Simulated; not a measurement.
The parent structure is Sr in the fcc (Cu type) structure (space group Fm-3m, No. 225; a = 5.923 Å).

The other end (x = 1) is Be in the fcc (Cu type) structure (space group Fm-3m, No. 225; a hypothetical phase, not in the database extracts checked): 7.80 Å³/atom, gap zero; this end may not be an ambient phase.

Method: PBEsol (plane waves to 420 eV, PAW, no spin-orbit coupling).

Base values:

| Property | Value |
|---|---|
| Shortest interatomic distance | 4.188 Å |

One thing is altered: a fraction x = 0.25 of the Sr sites is given to Be, ordered in a cell of 4 atoms (starting symmetry I4/mmm) and fully relaxed.

Starting cell:

```
Sr3Be
1.0
    0.00000    -5.46929     0.00000
    0.00000     0.00000    -5.46929
    5.46929     2.73465     2.73465
Sr Be
3 1
Direct
  0.00000   0.00000   0.00000
  0.50000   0.50000   0.00000
  0.75000   0.25000   0.50000
  0.25000   0.75000   0.50000
```

**Question.** How does this affect the deviation of the volume from the linear?

**Answer.** The deviation of the volume from the linear (Vegard-type) interpolation amounts to -12.6 %.

**Question.** What does the calculation give for the mixing energy after the change?

**Answer.** The mixing energy is +0.48 eV/atom (to 0.01 eV only: unlike meshes or grids) (against an end that may be hypothetical).

**Question.** How does this affect the shortest interatomic distance?

**Answer.** The shortest interatomic distance drops by 0.594 Å, from 4.188 Å to 3.594 Å.

These are small ordered cells, not random alloys; other orderings at the same x differ. Stability against distortions was not tested. Under x(Be) = 0.25, 4 atoms, I4/mmm the cell changed shape so far that it is another structure.

The program is an electronic-structure code.
